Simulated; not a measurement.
**PtSe2, response to strain**

The parent structure is PtSe2 in the CdI2 type structure (space group P-3m1, No. 164; a = 3.739 Å, c = 4.635 Å; layered; relaxed with 0.1 eV smearing).

Strains are applied to the cell and any free atomic positions relax.

Method: PBEsol-D3(BJ), PAW, cutoff 420 eV, spin-orbit coupling left out.

Candidates:
(a) isotropic strain −0.50 %
(b) isotropic strain +1.00 %
(c) isotropic strain +2.00 %
(d) isotropic strain +1.50 %

Notes on the quantities. energy relative to the base: free energy F.

Task: Order them by energy relative to the base, lowest first.

Result: (a) isotropic strain −0.50 % (+1.4 meV/atom), (b) isotropic strain +1.00 % (+5.1 meV/atom), (d) isotropic strain +1.50 % (+11 meV/atom), (c) isotropic strain +2.00 % (+19 meV/atom)

Whether these cells are dynamically stable was not tested. All final runs are without spin polarisation.
